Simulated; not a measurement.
Response to strain in MgTe

The parent structure is MgTe in the zinc blende structure (space group F-43m, No. 216; a = 6.509 Å). Axes: x, y, z lie along the cube axes.

Strains are applied to the cell and any free atomic positions relax; under biaxial strain the out-of-plane vector relaxes too.

Level of theory: PBE, PAW, cutoff 420 eV, without spin-orbit coupling.

Notes on the quantities. pressure: mean of the normal stresses, compression positive.

```json
[
 {"case": "base", "pressure": "-0.01 GPa", "ratio −ε⊥/ε∥": "–", "electron mass": "0.17 mₑ (at Γ)", "band gap": "2.33 eV"},
 {"case": "biaxial strain −2.50 %, plane normal [111], relaxed out of plane", "pressure": "1.08 GPa", "ratio −ε⊥/ε∥": "0.79", "electron mass": "0.15 mₑ out of plane, 0.18 mₑ in plane (at Γ)", "band gap": "2.33 eV"},
 {"case": "biaxial strain −2.08 %, plane normal [111], relaxed out of plane", "pressure": "0.90 GPa", "ratio −ε⊥/ε∥": "0.78", "electron mass": "0.16 mₑ out of plane, 0.18 mₑ in plane (at Γ)", "band gap": "2.34 eV"},
 {"case": "biaxial strain −1.25 %, plane normal [111], relaxed out of plane", "pressure": "0.53 GPa", "ratio −ε⊥/ε∥": "0.77", "electron mass": "0.16 mₑ out of plane, 0.17 mₑ in plane (at Γ)", "band gap": "2.34 eV"},
 {"case": "biaxial strain −0.83 %, plane normal [111], relaxed out of plane", "pressure": "0.35 GPa", "ratio −ε⊥/ε∥": "0.76", "electron mass": "–", "band gap": "2.34 eV"},
 {"case": "biaxial strain −0.42 %, plane normal [111], relaxed out of plane", "pressure": "0.17 GPa", "ratio −ε⊥/ε∥": "–", "electron mass": "0.17 mₑ (at Γ)", "band gap": "2.34 eV"},
 {"case": "biaxial strain +0.42 %, plane normal [111], relaxed out of plane", "pressure": "-0.18 GPa", "ratio −ε⊥/ε∥": "–", "electron mass": "0.17 mₑ (at Γ)", "band gap": "[?]"},
 {"case": "biaxial strain +0.83 %, plane normal [111], relaxed out of plane", "pressure": "-0.34 GPa", "ratio −ε⊥/ε∥": "0.78", "electron mass": "0.17 mₑ (at Γ)", "band gap": "[?]"},
 {"case": "biaxial strain +1.67 %, plane normal [111], relaxed out of plane", "pressure": "-0.67 GPa", "ratio −ε⊥/ε∥": "0.78", "electron mass": "0.18 mₑ out of plane, 0.16 mₑ in plane (at Γ)", "band gap": "2.13 eV"},
 {"case": "biaxial strain +2.50 %, plane normal [111], relaxed out of plane", "pressure": "-0.98 GPa", "ratio −ε⊥/ε∥": "0.77", "electron mass": "0.18 mₑ out of plane, 0.16 mₑ in plane (at Γ)", "band gap": "2.03 eV"}
]
```

Complete the table.


- biaxial strain +0.42 %, plane normal [111], relaxed out of plane, band gap: 2.28 eV
- biaxial strain +0.83 %, plane normal [111], relaxed out of plane, band gap: 2.23 eV

With Te present, leaving out spin-orbit coupling can change the band edges. Masses are band curvatures over ±0.01 Å⁻¹ around the edge. Stability against distortions was not tested.
